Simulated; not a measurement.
## HgTe in the zinc blende structure (space group F-43m, No. 216)

```cif
data_Hg4Te4
_chemical_formula_sum 'Te4 Hg4'
_space_group_name_H-M_alt 'F-43m'
_space_group_IT_number 216
_space_group_name_Hall 'F -4 2 3'
_cell_length_a 6.65069
_cell_length_b 6.65069
_cell_length_c 6.65069
_cell_angle_alpha 90.000
_cell_angle_beta 90.000
_cell_angle_gamma 90.000
loop_
_atom_site_label
_atom_site_type_symbol
_atom_site_symmetry_multiplicity
_atom_site_Wyckoff_symbol
_atom_site_fract_x
_atom_site_fract_y
_atom_site_fract_z
_atom_site_occupancy
Te1 Te 4 c 0.25000 0.25000 0.25000 1
Hg1 Hg 4 a 0.00000 0.00000 0.00000 1
```
(The calculation used a cell of 2 atoms; values per cell refer to that cell.)

All numbers come from PBE, spin-orbit coupling left out, earlier PAW set. Settings: 12×12×12 k-points, 0.05 eV Fermi–Dirac smearing.

```json
{
  "volume_per_atom": "36.77 Å³",
  "density": "7.41 g/cm³",
  "band_gap": "zero",
  "total_energy": "-10397.981 eV/atom (σ→0; compares only within this code and set-up)"
}
```

With Hg and Te present, leaving out spin-orbit coupling can change the band edges. No phonon test of stability was made. All final runs are without spin polarisation. The zero gap is a property of the material: zinc blende HgTe is a semimetal with inverted bands.
